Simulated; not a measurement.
Start of a relaxation of fluorite-type CoSi2 (1 1 0) on cubic SrTiO3 (1 1 0) (film strained to the substrate, started from cuts of the bulks and a machine-learned relaxation; slabs Sr5Ti5O13 and Co6Si12, which can lie off the formulas), prepared with a machine-learned potential:

```xyz
41
Lattice="5.5675 0.0000 0.0023 0.0000 3.9368 0.0010 2.3306 1.3187 24.8725" Properties=species:S:1:pos:R:3 pbc="T T T"
Sr     1.2527     4.0523     1.2575
Ti     4.0126     2.0093     1.1431
O      3.9751     3.9958     1.2593
Sr     3.9798     3.9621     3.9596
Ti     1.2019     2.0208     3.9210
O      5.4439     2.0239     2.4290
O      2.5840     2.0213     2.4904
O      1.1906     3.9814     3.9350
Sr     1.1881     3.9771     6.7236
Ti     3.9735     2.0059     6.7262
O      2.5750     2.0075     5.3237
O      5.3384     2.0073     5.2890
O      3.9717     3.9772     6.7116
Sr     3.9816     3.9779     9.4846
Ti     1.2002     2.0231     9.5237
O      5.3637     2.0130     8.1016
O      2.5991     2.0126     8.1145
O      1.1928     3.9909     9.4802
Sr     1.2184     4.0198    12.2085
Ti     3.9931     2.0383    12.2888
O      2.5715     2.0334    10.9432
O      5.4089     2.0360    10.9526
O      3.9744     4.0143    12.2135
Co     6.9059     2.2685    16.3480
Co     4.1294     4.1386    14.4596
Co     6.9147     2.2704    19.9359
Co     4.1298     4.2525    18.1240
Co     6.8826     2.2411    23.5411
Co     4.1139     4.2161    21.7387
Si     2.7397     4.2010    16.2962
Si     2.8394     2.1798    14.6479
Si     5.4130     2.1880    14.6025
Si     5.5156     4.2032    16.2986
Si     2.7204     4.2256    19.9134
Si     2.7561     2.2567    18.1662
Si     5.5027     2.2594    18.1659
Si     5.5342     4.2256    19.9172
Si     2.5621     4.1646    23.4658
Si     2.7375     2.2349    21.7709
Si     5.4860     2.2382    21.7638
Si     5.6236     4.1719    23.4702
```

All values below come from PBE (plane waves to 420 eV, PAW). Scalar-relativistic, without spin–orbit coupling; the runs are not spin-polarised. Its k-point mesh 5×7×1, Fermi–Dirac width 0.05 eV.

Held fixed: cell quantities a, b, gamma; free forces relaxed under 0.04 eV/Å.

What does it relax into, and how much energy is released?

The energy falls by 1.430 eV, and the end has space group P-1.

```xyz
41
Lattice="5.5672 -0.0003 0.0506 -0.0002 3.9365 0.0506 2.5464 1.6315 24.7101" Properties=species:S:1:pos:R:3 pbc="T T T"
Sr     1.4708     4.3818     1.2560
Ti     4.2542     2.4155     1.1415
O      4.2510     4.3833     1.1837
Sr     4.2246     4.3453     3.9666
Ti     1.4420     2.3783     3.8926
O      5.6641     2.3980     2.4325
O      2.8261     2.3981     2.4144
O      1.4427     4.3468     3.8817
Sr     1.4157     4.3099     6.6763
Ti     4.1995     2.3413     6.6764
O      2.8227     2.3600     5.2540
O      5.5977     2.3599     5.2723
O      4.2001     4.3092     6.7014
Sr     4.1750     4.2734     9.4367
Ti     1.3909     2.3048     9.4091
O      5.5769     2.3222     8.0988
O      2.8018     2.3223     8.0783
O      1.3904     4.2724     9.4697
Sr     1.3655     4.2378    12.0963
Ti     4.1483     2.2677    12.2107
O      2.7404     2.2849    10.9167
O      5.5780     2.2847    10.9394
O      4.1490     4.2364    12.2189
Co     6.8939     2.2122    16.3328
Co     4.1291     4.2080    14.3094
Co     6.8591     2.1610    19.9570
Co     4.0929     4.1551    18.1051
Co     6.8247     2.1072    23.7528
Co     4.0588     4.1030    21.7281
Si     2.7113     4.1815    16.2402
Si     2.7214     2.2366    14.4959
Si     5.5328     2.2365    14.5212
Si     5.5100     4.1814    16.2664
Si     2.6028     4.1296    19.9167
Si     2.7820     2.1867    18.0946
Si     5.4040     2.1865    18.1178
Si     5.5491     4.1295    19.9437
Si     2.6644     4.0788    23.5152
Si     2.6740     2.1341    21.7708
Si     5.4429     2.1339    21.7962
Si     5.4188     4.0786    23.5408
```
